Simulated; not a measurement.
Subject: the formation energy of CeB6 (Pm-3m) from the elements. Reaction: 6 B (R-3m) + Ce (fcc) → CeB6 (Pm-3m). Negative: the products are lower in energy. The value is per atom of the solid.

CeB6 (Pm-3m), 7 atoms in the cell; spin state with PBE: net moment 0.8 μB a cell, k-point mesh 8×8×8 on the run's own vectors.
```
CeB6
1.0
    4.11870     0.00000     0.00000
    0.00000     4.11870     0.00000
    0.00000     0.00000     4.11870
Ce B
1 6
Direct
  0.50000   0.50000   0.50000
  0.00000   0.00000   0.69873
  0.00000   0.00000   0.30127
  0.69873   0.00000   0.00000
  0.30127   0.00000   0.00000
  0.00000   0.69873   0.00000
  0.00000   0.30127   0.00000
```

B (R-3m), 12 atoms in the cell, k-point mesh 8×8×8 on the run's own vectors. Conventional cell: a = 4.899 Å, b = 4.899 Å, c = 12.546 Å, α = 90.00°, β = 90.00°, γ = 120.00°.

Ce (fcc, Fm-3m), 1 atom in the cell; spin state with PBE: no moments, k-point mesh 22×22×22 on the run's own vectors. Conventional cell: a = 4.7503 Å, b = 4.7503 Å, c = 4.7503 Å, α = 90.00°, β = 90.00°, γ = 90.00°.

Plane-wave PAW calculations with the program, its default PAW set, cutoff 420 eV. The structures are at rest with PBE. Neutral cells; Fermi-Dirac smearing of at most 0.10 eV in the solids, energies taken to zero width. A dispersion term (D3(BJ), or D4 for r2SCAN) was computed beside these levels and is taken off wherever the name lacks it. Static lattices, no vibrational contributions. The structures are the rest points that the relaxations reached, not proven lowest. The runs are scalar-relativistic, without spin-orbit coupling. Runs with 4f elements can settle in higher electronic states, so these values are less sure. No search over spin orders was made beyond those shown. Where moments are parallel, another order may lie lower.

Q: Estimate the value that PBE returns for this input.

A: -0.52 eV/atom, for 6 B (R-3m) + Ce (fcc) → CeB6 (Pm-3m).
